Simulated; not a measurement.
Starting structure for the (10-10) surface of wurtzite ZnO in its 1x1 cell (cut with top plane O + Zn, bottom plane O + Zn), outermost plane spacing 0.95 Å in the ideal cut.

```yaml
crystal:
  lattice:
    - [3.27949, 0.00000, 0.00000]
    - [0.00000, 5.29379, 0.00000]
    - [0.00000, 0.00000, 34.00000]
  atoms:
    - { symbol: O, position: [0.50000, 0.37754, 0.23548] }
    - { symbol: Zn, position: [0.50000, 0.99846, 0.23548] }
    - { symbol: O, position: [0.00000, 0.87754, 0.26332] }
    - { symbol: Zn, position: [0.00000, 0.49846, 0.26332] }
    - { symbol: O, position: [0.00000, 0.37754, 0.31901] }
    - { symbol: Zn, position: [0.00000, 0.99846, 0.31901] }
    - { symbol: O, position: [0.50000, 0.87754, 0.34686] }
    - { symbol: Zn, position: [0.50000, 0.49846, 0.34686] }
    - { symbol: O, position: [0.50000, 0.37754, 0.40254] }
    - { symbol: Zn, position: [0.50000, 0.99846, 0.40254] }
    - { symbol: O, position: [0.00000, 0.87754, 0.43039] }
    - { symbol: Zn, position: [0.00000, 0.49846, 0.43039] }
    - { symbol: O, position: [0.00000, 0.37754, 0.48608] }
    - { symbol: Zn, position: [0.00000, 0.99846, 0.48608] }
    - { symbol: O, position: [0.50000, 0.87754, 0.51392] }
    - { symbol: Zn, position: [0.50000, 0.49846, 0.51392] }
    - { symbol: O, position: [0.50000, 0.37754, 0.56961] }
    - { symbol: Zn, position: [0.50000, 0.99846, 0.56961] }
    - { symbol: O, position: [0.00000, 0.87754, 0.59746] }
    - { symbol: Zn, position: [0.00000, 0.49846, 0.59746] }
    - { symbol: O, position: [0.00000, 0.37754, 0.65314] }
    - { symbol: Zn, position: [0.00000, 0.99846, 0.65314] }
    - { symbol: O, position: [0.50000, 0.87754, 0.68099] }
    - { symbol: Zn, position: [0.50000, 0.49846, 0.68099] }
    - { symbol: O, position: [0.50000, 0.37754, 0.73668] }
    - { symbol: Zn, position: [0.50000, 0.99846, 0.73668] }
    - { symbol: O, position: [0.00000, 0.87754, 0.76452] }
    - { symbol: Zn, position: [0.00000, 0.49846, 0.76452] }
```

Level of theory: PBE (plane waves to 420 eV, PAW).

Model: 28-atom slab, O14Zn14, 18.0 Å thick at the start, 8x5x1 mesh, Fermi-Dirac 0.025 eV, dipole correction, all atoms relaxed; start symmetry kept, larger cells not searched; no spin, no spin-orbit, no U.

Which atoms move most when this structure relaxes, how far, and what energy is gained?

the energy falls by 0.75 eV. Moves over a fifth of the largest (Å, atoms counted from 1):

```
atom    Δx     Δy     Δz
----  ----  -----  -----
Zn2   0.00   0.19   0.35
Zn28  0.00   0.19  -0.35
Zn4   0.00  -0.01  -0.12
Zn26  0.00  -0.01   0.12
```

Path of the relaxation:

```csv
step,E − E_final (eV)
1,0.748
2,0.281
3,0.049
4,0.006
6,0.000
```
